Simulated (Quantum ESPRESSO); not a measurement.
Input and output of a self-consistent single point for a (001) slab of Sb (cut from a parent of space group no. 166; 6 atoms in the cell) (Quantum ESPRESSO).

Computed with LDA (PZ), PSlibrary ultrasoft (LDA) pseudopotentials (plane waves; Quantum ESPRESSO).

The change in words: vacuum of 4 angstrom (first run: 14 Å). Reference geometry:
```
CELL_PARAMETERS angstrom
      4.35065     0.00000     0.00000
     -2.17532     3.76777     0.00000
      0.00000     0.00000    23.99430
ATOMIC_POSITIONS crystal
  Sb 0.00000 0.00000 0.38903
  Sb 0.66667 0.33333 0.29174
  Sb 0.66667 0.33333 0.54865
  Sb 0.33333 0.66667 0.45135
  Sb 0.33333 0.66667 0.70826
  Sb 0.00000 0.00000 0.61097
```

Reference input (self-consistent single point, DFT, LDA (PZ), plane waves, PSlibrary ultrasoft (LDA) pseudopotentials): ecutwfc = 30 Ry; ecutrho = 180 Ry; occupations = smearing; smearing = mp; degauss = 0.019992 Ry; mixing_mode = local-TF; potentials = {Sb: Sb.pz-n-rrkjus_psl.1.0.0.UPF}; K_POINTS = automatic 7 7 1 0 0 0; conv_thr = 1e-10 Ry; mixing_beta = 0.2. This run's input differs from it in these lines:

```diff
@@ -28,10 +28,10 @@
   -2.17532326     3.76777041     0.00000000
-   0.00000000     0.00000000    23.99430000
+   0.00000000     0.00000000    13.99429800
 ATOMIC_POSITIONS bohr
-Sb    0.00000000    0.00000000   17.63974397
-Sb    4.11076520    2.37335139   13.22808496
-Sb    4.11076520    2.37335139   24.87711194
-Sb    0.00000000    4.74670279   20.46554361
-Sb    0.00000000    4.74670279   32.11457059
-Sb    0.00000000    0.00000000   27.70291158
+Sb    0.00000000    0.00000000    8.19110270
+Sb    4.11076520    2.37335139    3.77944299
+Sb    4.11076520    2.37335139   15.42847884
+Sb    0.00000000    4.74670279   11.01691169
+Sb    0.00000000    4.74670279   22.66594754
+Sb    0.00000000    0.00000000   18.25428782
 K_POINTS automatic
```

Output (repeated stretches shortened):

```
     Self-consistent Calculation

     iteration #  1     ecut=    30.00 Ry     beta= 0.20

     Threshold (ethr) on eigenvalues was too large:
     Diagonalizing with lowered threshold

     total energy              =    -119.80150484 Ry
     estimated scf accuracy    <       0.02013911 Ry

     iteration #  2     ecut=    30.00 Ry     beta= 0.20

     total energy              =    -119.79718128 Ry
     estimated scf accuracy    <       0.01491423 Ry

     iteration #  3     ecut=    30.00 Ry     beta= 0.20

     total energy              =    -119.79813063 Ry
     estimated scf accuracy    <       0.00096790 Ry

   [... 24 blocks of this kind left out ...]

     iteration # 28     ecut=    30.00 Ry     beta= 0.20

     total energy              =    -119.79836117 Ry
     estimated scf accuracy    <          1.4E-10 Ry

     iteration # 29     ecut=    30.00 Ry     beta= 0.20
     End of self-consistent calculation

     the Fermi energy is     3.7460 ev

!    total energy              =    -119.79836117 Ry
     estimated scf accuracy    <          4.3E-11 Ry
     smearing contrib. (-TS)   =      -0.00127304 Ry
     internal energy E=F+TS    =    -119.79708813 Ry

     convergence has been achieved in  29 iterations

     Forces acting on atoms (cartesian axes, Ry/au):

     atom    1 type  1   force =    -0.00000000   -0.00000000   -0.05462871
     atom    2 type  1   force =     0.00000000   -0.00000000    0.03311544
     atom    3 type  1   force =     0.00000000    0.00000000   -0.03583833
     atom    4 type  1   force =     0.00000000    0.00000000    0.03583833
     atom    5 type  1   force =     0.00000000    0.00000000   -0.03311544
     atom    6 type  1   force =     0.00000000    0.00000000    0.05462871

     Total force =     0.103589     Total SCF correction =     0.000009

          total   stress  (Ry/bohr**3)                   (kbar)     P=      -57.23
  -0.00041631  -0.00000000   0.00000000          -61.24       -0.00        0.00
  -0.00000000  -0.00041631  -0.00000000           -0.00      -61.24       -0.00
   0.00000000  -0.00000000  -0.00033456            0.00       -0.00      -49.22

   JOB DONE.
```

The run converged in 29 iterations. Against the reference run the free energy falls by 34.3 meV/atom and the largest force stays at 1.405 eV/Å.

The starting cell comes from a database of computed structures (which also holds hypothetical and non-ambient phases and stackings), without a prior relaxation at this level. The slab is cut from that crystal, and its faces are unrelaxed. The cut runs through the buckled bilayers of Sb, not between them where the crystal cleaves, so each face is half a bilayer with its short bonds broken. Its lattice was rescaled in the plane by a random factor within 2.5 % of one. Forces in this geometry exceed 1 eV/Å.

Cost on one core of a shared machine: roughly 2 min.
